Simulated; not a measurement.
Surface: Si(100) 2x1 dimer surface, one row of 4 dimers, 5 layers, bottom layer H-capped and fixed, every top atom capped by H; cell 7.7 x 15.3 Å; two neighbouring H replaced by OH; about 5 Å thick over the host's atoms, 24 atoms held; the lower dihydride is canted and the layers over it are shifted sideways by a few tenths of an Å, alike in all states. Level of theory: PBE-D3(BJ) (plane waves to 420 eV, PAW). k mesh 2 x 1 x 1. The slab states were run without spin polarisation. Slab thickness, cell and mesh are as stated and are not converged limits. Each barrier is the saddle point's height over the relaxed start (climbing-image NEB, finished by a saddle search where needed); no vibrational corrections are included. A partial Hessian shows a single imaginary mode at the top, within the atoms moved. The ends were relaxed from one prepared geometry each.

Structure at the top of the path for: BH3 exchanges a ligand with a surface O-H group and H2 forms.

```
CELL_PARAMETERS angstrom
      7.66716     0.00000     0.00000
      0.00000    15.33432     0.00000
      0.00000     0.00000    25.50000
ATOMIC_POSITIONS crystal
  Si 0.21799 0.04181 0.29830
  Si 0.21733 0.29222 0.29823
  Si 0.53157 0.04185 0.29833
  Si 0.53086 0.29205 0.29827
  Si 0.13834 0.16686 0.25053
  Si 0.13633 0.41690 0.25029
  Si 0.61155 0.16687 0.25054
  Si 0.61355 0.41659 0.25039
  Si 0.37492 0.16103 0.19234
  Si 0.37466 0.41158 0.19263
  Si 0.87498 0.16549 0.20149
  Si 0.87512 0.41492 0.20086
  Si 0.37501 0.03514 0.14063
  Si 0.37510 0.28554 0.14078
  Si 0.87493 0.04070 0.14668
  Si 0.87485 0.29027 0.14632
  Si 0.12500 0.06250 0.09322
  Si 0.12500 0.31250 0.09322
  Si 0.62500 0.06250 0.09322
  Si 0.62500 0.31250 0.09322
  H  0.10931 0.02534 0.03922
  H  0.12448 0.15942 0.08532
  H  0.10930 0.27535 0.03922
  H  0.12444 0.40943 0.08535
  H  0.64066 0.02534 0.03922
  H  0.62555 0.15942 0.08533
  H  0.64067 0.27534 0.03922
  H  0.62563 0.40943 0.08535
  H  0.60183 0.04090 0.35330
  H  0.14779 0.04093 0.35328
  H  0.14745 0.29109 0.35322
  H  0.60137 0.29133 0.35325
  Si 0.21583 0.54195 0.29833
  Si 0.21759 0.79154 0.29835
  Si 0.52916 0.54209 0.29714
  Si 0.53104 0.79190 0.29857
  Si 0.13655 0.66692 0.25030
  Si 0.13818 0.91664 0.25056
  Si 0.61401 0.66743 0.25063
  Si 0.61137 0.91669 0.25055
  Si 0.37525 0.66033 0.19278
  Si 0.37480 0.91082 0.19237
  Si 0.87513 0.66603 0.20094
  Si 0.87484 0.91545 0.20152
  Si 0.37508 0.53523 0.14055
  Si 0.37511 0.78479 0.14074
  Si 0.87488 0.54074 0.14655
  Si 0.87491 0.79103 0.14641
  Si 0.12500 0.56250 0.09322
  Si 0.12500 0.81250 0.09322
  Si 0.62500 0.56250 0.09322
  Si 0.62500 0.81250 0.09322
  H  0.10931 0.52534 0.03922
  H  0.12448 0.65942 0.08532
  H  0.10930 0.77535 0.03922
  H  0.12444 0.90943 0.08535
  H  0.64066 0.52534 0.03922
  H  0.62555 0.65942 0.08533
  H  0.64067 0.77534 0.03922
  H  0.62563 0.90943 0.08535
  H  0.14695 0.79047 0.35325
  H  0.60115 0.79096 0.35351
  O  0.58763 0.54321 0.36129
  H  0.70740 0.50438 0.38568
  O  0.15595 0.54112 0.36121
  H  0.04372 0.56908 0.36783
  B  0.74109 0.59411 0.38782
  H  0.69666 0.63896 0.42390
  H  0.81456 0.52308 0.40833
  H  0.84489 0.62356 0.35652
```

```json
{
 "forward_barrier": "1.17 eV",
 "backward_barrier": "1.36 eV",
 "steps_of_the_saddle_search": "11",
 "Barrier without the D3 term at these geometries": "1.13 eV",
 "cost_of_this_run": "roughly 70 core-minutes"
}
```

Here BH3 is the monomer. At the start it is already bound to the O of the surface O-H group (O–B 1.61 Å), so the forward barrier is counted from this adduct and not from free BH3.
